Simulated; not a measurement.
Reference: CdS (F-43m), r2SCAN with spin-orbit coupling, rigid bands (plane waves, PAW); axes and stresses refer to this cell.

```xyz
2
Lattice="0.0000 2.9389 2.9389 2.9389 0.0000 2.9389 2.9389 2.9389 0.0000" Properties=species:S:1:pos:R:3 pbc="T T T"
Cd     0.0000     0.0000     0.0000
S      1.4695     1.4695     1.4695
```

The electron conductivity mass is 0.165 mₑ and the hole conductivity mass is 0.98 mₑ. The Seebeck coefficient, n-type 1e19 cm⁻³ comes out as -98 μV/K.

| Change | electron conductivity mass | hole conductivity mass | Seebeck coefficient, n-type 1e19 cm⁻³ |
|---|---|---|---|
| uniaxial stress zz = -2 GPa (compression positive) | ___ | 0.74 mₑ | -96 μV/K |
| uniaxial stress zz = 1 GPa (compression positive) | 0.165 mₑ | 0.66 mₑ | ___ |
| uniaxial stress zz = 2 GPa (compression positive) | ___ | 0.53 mₑ | ___ |

**Question.** Complete the blanks.

**Answer.** 
- uniaxial stress zz = -2 GPa (compression positive), electron conductivity mass: 0.162 mₑ
- uniaxial stress zz = 1 GPa (compression positive), Seebeck coefficient, n-type 1e19 cm⁻³: -97 μV/K
- uniaxial stress zz = 2 GPa (compression positive), electron conductivity mass: 0.162 mₑ
- uniaxial stress zz = 2 GPa (compression positive), Seebeck coefficient, n-type 1e19 cm⁻³: -96 μV/K

Masses are for dilute carriers at 300 K, harmonic means over directions unless an axis is named. Seebeck coefficients are for the stated density at 300 K, with one relaxation time for all states and whether or not that doping can be reached. Stresses and pressures are the targets of the relaxation.  The structure type is held under load, also where the real crystal would transform.

CdS (F-43m) is not the form stable at room temperature and pressure; it is a metastable, high-pressure, high- or low-temperature or hypothetical form.
